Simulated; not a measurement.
Consider MgO in the rock salt structure (space group Fm-3m, No. 225; a = 4.254 Å). Axes: x, y, z lie along the cube axes.

Now apply this change: tensile biaxial strain of 1.16 % in the plane normal to [110], as in epitaxy on a mismatched substrate; the out-of-plane cell vector and the atoms relax.

Levels (PAW, earlier PAW set): PBE (420 eV, scalar-relativistic without spin-orbit coupling); r2SCAN (500 eV, no spin-orbit coupling).

The geometry is relaxed with PBE.

| Item | Value |
|---|---|
| PBE lowest conduction level above the VBM at special points | Γ 4.23 eV; R 7.51 eV; S 7.61 eV; X 9.00 eV |
| PBE pressure | -2.66 GPa |
| PBE electron mass | 0.33 mₑ (at Γ) |

Q: How does going to r2SCAN change the lowest conduction level above the VBM at special points, pressure and electron mass?

A: The lowest conduction level above the VBM at special points becomes Γ 5.11 eV; R 8.41 eV; S 8.51 eV; X 9.92 eV (PBE: Γ 4.23 eV; R 7.51 eV; S 7.61 eV; X 9.00 eV); the pressure falls by 5.09 GPa to -7.75 GPa; the electron mass changes from 0.33 mₑ (at Γ) to 0.35 mₑ (at Γ).

A biaxial case was relaxed in a doubled cell and then solved in the primitive one. Single points use the geometry relaxed with PBE. Their cutoffs differ, which shifts pressures a little. The levels and masses belong to the bands next to the band gap. Effective masses come from finite differences of ±0.01 Å⁻¹. Whether these cells are dynamically stable was not tested. Labels are those of the standard path for the cell's own space group.
